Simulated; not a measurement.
## Ti: response to strain

Take Ti in the hcp (Mg type) structure (space group P6_3/mmc, No. 194; relaxed with 0.1 eV smearing) as the base.

```
CELL_PARAMETERS angstrom
      2.93950     0.00000     0.00000
     -1.46975     2.54568     0.00000
      0.00000     0.00000     4.65386
ATOMIC_POSITIONS crystal
  Ti 0.33333 0.66667 0.75000
  Ti 0.66667 0.33333 0.25000
```

Cartesian axes are those of the cell as printed.

Strains are applied to the cell and any free atomic positions relax; under biaxial strain the out-of-plane vector relaxes too; under stress the whole cell relaxes.

All numbers come from PBE, PAW, 420 eV (without spin-orbit coupling), earlier PAW set.

Notes on the quantities. pressure: mean of the normal stresses, compression positive.

| variant | shortest interatomic distance | pressure | space group |
|---|---|---|---|
| base | 2.880 Å | 0.0 GPa | P6_3/mmc (No. 194) |
| biaxial strain −2.47 %, plane normal [001], relaxed out of plane | 2.867 Å | 3.4 GPa | P6_3/mmc (No. 194) |
| biaxial strain −1.05 %, plane normal [001], relaxed out of plane | 2.886 Å | 1.4 GPa | P6_3/mmc (No. 194) |
| biaxial strain +4.03 %, plane normal [001], relaxed out of plane | 2.862 Å | -4.5 GPa | P6_3/mmc (No. 194) |
| isotropic strain +0.77 % | 2.902 Å | -2.5 GPa | P6_3/mmc (No. 194) |
| uniaxial strain ε_xx = +4.31 % | 2.890 Å | -4.3 GPa | Cmcm (No. 63) |
| uniaxial strain ε_yy = −1.14 % | 2.870 Å | 1.3 GPa | Cmcm (No. 63) |
| uniaxial strain ε_zz = −1.57 % | 2.851 Å | 1.8 GPa | P6_3/mmc (No. 194) |
| uniaxial strain ε_zz = +4.51 % | 2.939 Å | -4.5 GPa | P6_3/mmc (No. 194) |
| uniaxial stress, 2 GPa compression along x | 2.862 Å | – | Cmcm (No. 63) |

Beyond what the load breaks, stability against distortions was not tested. All final runs are without spin polarisation.
